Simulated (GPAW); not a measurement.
Troubleshooting GPAW: a failed run on ScCo2 (Fd-3m, 6 atoms in the cell). The aim is a self-consistent single point with DFT LDA (Perdew-Wang 92), plane waves, GPAW PAW datasets LDA (gpaw-data 1.0.1).

Input:

```python
from ase import Atoms
from ase.units import GPa
from gpaw import GPAW

atoms = Atoms(['Sc', 'Sc', 'Co', 'Co', 'Co', 'Co'],
              cell=[[0.000000, 3.447640, 3.447640],
                    [3.447640, 0.000000, 3.447640],
                    [3.447640, 3.447640, 0.000000]],
              scaled_positions=[[0.500000, 0.500000, 0.500000],
                                [0.750000, 0.750000, 0.750000],
                                [0.125000, 0.625000, 0.125000],
                                [0.125000, 0.125000, 0.125000],
                                [0.625000, 0.125000, 0.125000],
                                [0.125000, 0.125000, 0.625000]],
              pbc=True)

atoms.set_initial_magnetic_moments([1.0, 1.0, 3.0, 3.0, 3.0, 3.0])

calc = GPAW(spinpol=True,
            mode={'name': 'pw', 'ecut': 800},
            xc='LDA',
            kpts=(5, 5, 5),
            occupations={'name': 'fermi-dirac', 'width': 300},
            nbands=-14,
            convergence={'forces': 0.001},
            symmetry={'symmorphic': False, 'tolerance': 0.0005},
            maxiter=40)

atoms.calc = calc

energy = atoms.get_potential_energy()
print('Energy (eV):', round(energy, 6))
forces = atoms.get_forces()
print('Forces (eV/Ang):')
print(forces.round(5))
stress = atoms.get_stress()
print('Stress (GPa, Voigt):', (stress / GPa).round(4))
```

Output (repeated stretches shortened):

```
     iter     time        total  log10-change:         magmom
                         energy   eigst   dens  force
iter:   1 --:--:-- -9875.468154                          +14.0319
iter:   2 --:--:-- -9879.892965   +0.35  -1.01           +4.2530
iter:   3 --:--:-- -9865.875227   +0.92  -1.02           +0.0553
iter:   4 --:--:-- -9872.467766   +0.83  -1.36           +0.0300
iter:   5 --:--:-- -9873.213068   +0.35  -1.56           +0.0105
   [... 17 lines left out ...]
iter:  23 --:--:-- -9865.832437   -0.30  -1.77           +0.0000
   [... lines left out ...]

Did not converge!

Here are some tips:

1) Make sure the geometry and spin-state is physically sound.
2) Use less aggressive density mixing.
3) Solve the eigenvalue problem more accurately at each scf-step.
4) Use a smoother distribution function for the occupation numbers.
5) Try adding more empty states.
6) Use enough k-points.
7) Don't let your structure optimization algorithm take too large steps.
8) Solve the Poisson equation more accurately.
9) Better initial guess for the wave functions.

See details here:

    https://gpaw.readthedocs.io/documentation/convergence.html
Traceback (most recent call last):
   [... frames left out ...]
gpaw.KohnShamConvergenceError: Did not converge!  See text output for help.
```

Problem. What caused this, and what should be changed?

Solution. The fault is the smearing width, an energy in the wrong unit. GPAW reads the bare number in eV, and 300 looks like a temperature in kelvin. A width of 300 eV spreads the electrons almost evenly over all the bands and wipes out the spin moment. To fix it, give a width in eV that suits a metal, such as 0.1. The limit of 40 iterations must be raised too, since the sound run below needs 50. The run ended unconverged after 40 iterations.

An input that runs soundly differs in these lines (not the only fix; some lines may just follow from the change or write a value another way):
```diff
-            occupations={'name': 'fermi-dirac', 'width': 300},
+            occupations={'name': 'fermi-dirac', 'width': 0.1},
-            maxiter=40)
+            maxiter=100)
```

With that input, the run converged in 50 iterations: free energy E − TS (from the program's reference atoms) -50.5409 eV; Fermi level (on the code's own zero) 8.79 eV; pressure -13.30 GPa; size of the cell's spin moment 2.70 μB; site moments (μB, in the program's spheres or projections) Sc -0.14, Sc -0.14, Co 0.81, Co 0.81, Co 0.81, Co 0.81 (DFT LDA (Perdew-Wang 92), plane waves, GPAW PAW datasets LDA (gpaw-data 1.0.1)).

On the sound input: the starting cell comes from a database of computed structures (which also holds hypothetical and non-ambient phases and stackings), without a prior relaxation at this level. The magnetic order is the one reached from the typed start; others were not searched systematically. With a pressure of about -13 GPa the cell is away from its equilibrium volume at this level.
